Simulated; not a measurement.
A structure of C 2H with hex-perfect stacking, 10 layers (in a parent form that need not be the stable one) off equilibrium:

```
CELL_PARAMETERS angstrom
      2.51159     0.00000     0.00000
     -1.25580     2.17510     0.00000
      0.00000     0.00000    20.90151
ATOMIC_POSITIONS crystal
  C  0.00000 0.00000 0.00000
  C  0.00000 0.00000 0.07500
  C  0.33333 0.66667 0.10000
  C  0.33333 0.66667 0.17500
  C  0.00000 0.00000 0.20000
  C  0.00000 0.00000 0.27500
  C  0.33333 0.66667 0.30000
  C  0.33333 0.66667 0.37500
  C  0.00000 0.00000 0.40000
  C  0.00000 0.00000 0.47500
  C  0.33333 0.66667 0.50000
  C  0.33333 0.66667 0.57500
  C  0.00000 0.00000 0.60000
  C  0.00000 0.00000 0.67500
  C  0.33333 0.66667 0.70000
  C  0.33333 0.66667 0.77500
  C  0.00000 0.00000 0.80000
  C  0.00000 0.00000 0.87500
  C  0.33333 0.66667 0.90000
  C  0.33333 0.66667 0.97500
```

Method: PBE (plane waves to 420 eV, PAW). Spin–orbit coupling is left out. Its k-point mesh 9×9×2, Fermi–Dirac width 0.01 eV.

Q: What forces act on the atoms (eV/Å, in the order given), and what is the pressure?

A: 
```tsv
atom	Fx	Fy	Fz
C1	0.000	0.000	0.067
C2	0.000	0.000	-0.067
C3	0.000	0.000	0.067
C4	0.000	0.000	-0.067
C5	0.000	0.000	0.067
C6	0.000	0.000	-0.067
C7	0.000	0.000	0.067
C8	0.000	0.000	-0.067
C9	0.000	0.000	0.067
C10	0.000	0.000	-0.067
C11	0.000	0.000	0.067
C12	0.000	0.000	-0.067
C13	0.000	0.000	0.067
C14	0.000	0.000	-0.067
C15	0.000	0.000	0.067
C16	0.000	0.000	-0.067
C17	0.000	0.000	0.067
C18	0.000	0.000	-0.067
C19	0.000	0.000	0.067
C20	0.000	0.000	-0.067
```

Pressure: 0.04 GPa.
